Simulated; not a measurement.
Take PbS in the rock salt structure (space group Fm-3m, No. 225; a = 5.9028 Å) as the base. Axes: x, y, z lie along the cube axes.

All numbers come from PBEsol (PAW; 420 eV plane waves; spin-orbit coupling left out), earlier PAW set.

A first run, uniaxial strain ε_xx = +0.72 %, gives secant values C11 ≈ 140 GPa and C12 ≈ 16 GPa from its stress. A second run applies biaxial strain −0.98 %, plane normal [001], relaxed out of plane.

### Question
What does linear elasticity predict for −ε⊥/ε∥ in the second run, and what does the run give?

### Answer
Linear elasticity: 2 C12/C11 = 0.23. The run gives 0.21; the small difference comes partly from the rounding of C11 and C12, and otherwise from nonlinear terms at these strains and numerical noise.

Stability against distortions was not tested.
